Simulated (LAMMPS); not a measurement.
Simulation of a melt made from Ta (bcc), 2000 atoms, at 4610 K and 0 GPa, brought to that temperature within a few picoseconds.

Model: classical MD, pair style eam/alloy, file CuTa.eam.alloy; code LAMMPS.

### Question
What does the simulation give for the state found, the coordination number?

### Answer
state found: liquid; coordination number: 13.2 (counted to 4.06 Å, the first minimum of g(r)).
